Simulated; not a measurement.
A 64-atom cell of C on the N site + O on the N site in zinc-blende GaN, charge 0, off equilibrium (a step of a relaxation). The numbers are results of PBE, PAW (plane waves to 420 eV), not measurements. 2×2×2 shifted k-points, no spin polarisation. The relaxation began from host sites, with small random moves.

```
64
Lattice="9.097 0.000 0.000 0.000 0.000 -9.097 0.000 9.097 0.000" Properties=species:S:1:pos:R:3 pbc="T T T"
Ga    -0.011     0.056    -0.020
Ga    -0.027     2.324    -2.294
Ga     2.312     2.263    -0.045
Ga     2.328    -0.006    -2.300
C      1.181     3.392    -1.102
O      1.128     1.123    -3.469
N      3.386     1.170    -1.094
N      3.384     3.361    -3.394
Ga     0.006     4.594    -0.039
Ga     0.000     6.832    -2.274
Ga     2.268     6.827    -0.005
Ga     2.325     4.516    -2.272
N      1.148     7.937    -1.191
N      1.126     5.715    -3.462
N      3.413     5.677    -1.134
N      3.410     7.952    -3.408
Ga    -0.049    -0.002    -4.583
Ga    -0.001     2.269    -6.830
Ga     2.289     2.220    -4.529
Ga     2.281     0.003    -6.818
N      1.130     3.352    -5.685
N      1.090     1.160    -7.930
N      3.403     1.139    -5.684
N      3.409     3.420    -7.963
Ga     0.041     4.516    -4.520
Ga    -0.004     6.816    -6.827
Ga     2.278     6.817    -4.554
Ga     2.278     4.541    -6.824
N      1.129     7.959    -5.682
N      1.144     5.680    -7.960
N      3.418     5.688    -5.691
N      3.419     7.956    -7.958
Ga     4.554     0.001    -0.007
Ga     4.531     2.331    -2.265
Ga     6.819     2.281     0.005
Ga     6.816     0.000    -2.280
N      5.677     3.413    -1.134
N      5.687     1.146    -3.410
N      7.993     1.183    -1.118
N      7.968     3.354    -3.428
Ga     4.541     4.552     0.004
Ga     4.540     6.826    -2.273
Ga     6.829     6.823     0.007
Ga     6.819     4.546    -2.267
N      5.689     7.954    -1.131
N      5.690     5.692    -3.417
N      7.963     5.694    -1.136
N      7.957     7.953    -3.406
Ga     4.550     0.005    -4.542
Ga     4.551     2.266    -6.824
Ga     6.827     2.275    -4.540
Ga     6.819     0.002    -6.831
N      5.679     3.408    -5.681
N      5.689     1.129    -7.963
N      7.952     1.137    -5.681
N      7.957     3.417    -7.966
Ga     4.553     4.546    -4.556
Ga     4.544     6.819    -6.816
Ga     6.827     6.816    -4.545
Ga     6.830     4.543    -6.824
N      5.681     7.958    -5.679
N      5.679     5.692    -7.961
N      7.961     5.677    -5.685
N      7.960     7.955    -7.968
```

Which atoms (counted from 1) feel the largest forces, and how much energy is released by the end of this relaxation?


| atom | Fx | Fy | Fz | size (eV/Å) |
|---|---|---|---|---|
| N7 | 1.13 | -1.42 | -1.49 | 2.35 |
| Ga2 | 0.64 | 0.81 | 2.08 | 2.32 |
| Ga3 | -1.44 | 0.89 | 1.30 | 2.13 |
| Ga19 | 0.50 | 1.53 | -1.21 | 2.01 |
| Ga12 | -1.49 | 0.23 | 0.56 | 1.61 |
| N39 | -0.90 | -0.82 | -1.03 | 1.60 |
Relaxation lowers the energy by 0.99 eV.
